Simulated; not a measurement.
## PtSe2: uniaxial strain ε_zz = +2.00 %

Consider PtSe$_{2}$ in the CdI2 type structure (space group P-3m1, No. 164; a = 3.7722 Å, c = 4.8212 Å; layered; relaxed with 0.1 eV smearing). Axes: x lies along a and z along c of the hexagonal cell.

The change: the cell is stretched by 2.00 % along z with no lateral relaxation, atoms relaxed at fixed cell.

Method: PBE-D3(BJ), PAW, 420 eV (no spin-orbit coupling). Γ-centred 18×18×12 mesh, Fermi–Dirac width 0.1 eV.

```tsv
quantity	base	changed	shift
volume per atom	19.80 Å³	20.20 Å³	+0.40 Å³
space group	P-3m1 (No. 164)	P-3m1 (No. 164)	–
shortest interatomic distance	2.526 Å	2.529 Å	+0.003 Å
energy relative to the base (free energy F)	0 meV/atom	+1.4 meV/atom	+1.4 meV/atom
pressure (mean of the normal stresses, compression positive)	0.0 GPa	-0.9 GPa	-0.9 GPa
band gap	zero	zero	–
largest internal atomic displacement	–	0.019 Å	–
stress (xx, yy, zz, yz, xz, xy; compression positive)	–	(-0.8, -0.8, -1.1, 0.0, 0.0, 0.0) GPa	–
```

Final structure:

```xyz
3
Lattice="3.7722 0.0000 0.0000 -1.8861 3.2668 0.0000 0.0000 0.0000 4.9176" Properties=species:S:1:pos:R:3 pbc="T T T"
Pt     0.0000     0.0000     0.0000
Se     0.0000     2.1779     1.2862
Se     1.8861     1.0889     3.6314
```

Whether these cells are dynamically stable was not tested. The final runs are not spin-polarised. The zero gap is that of a semimetal, which bulk PtSe2 is: its filled and empty bands overlap.
